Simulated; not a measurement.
The parent structure is HgSe in the zinc blende structure (space group F-43m, No. 216).

```
HgSe
1.0
    0.00000     3.12999     3.12999
    3.12999     0.00000     3.12999
    3.12999     3.12999     0.00000
Hg Se
1 1
Direct
  0.00000   0.00000   0.00000
  0.75000   0.75000   0.75000
```

Cartesian axes are those of the cell as printed.

The values are results of PBE/PAW, spin-orbit coupling left out, not measurements.

Base values:

```
Property                         Value
-----------------------------  -------
Band gap                          zero
Pressure                       0.0 GPa
Shortest interatomic distance  2.711 Å
```

One thing is altered: the cell is compressed by 1.50 % along z with no lateral relaxation, atoms relaxed at fixed cell.

Task: Estimate the effect on the energy relative to the base.

Result: The energy goes up by 1.1 meV/atom.

Task: What does the calculation give for the band gap after the change?

Result: The band gap remains zero.

Task: How does this affect the pressure?

Result: The pressure (mean of the normal stresses, compression positive) goes from zero to 0.7 GPa.

Task: What happens to the shortest interatomic distance?

Result: The shortest interatomic distance drops by 0.0135 Å, from 2.711 Å to 2.697 Å.

Spin-orbit coupling, missing from the scalar runs, can matter with Hg. The cells carry an imposed strain or load. Whether these cells are dynamically stable was not tested. The final runs are not spin-polarised. Gaps under 0.05 eV, about the width of the smearing, are given as zero. The zero or small gap of HgSe can change with the level of theory.
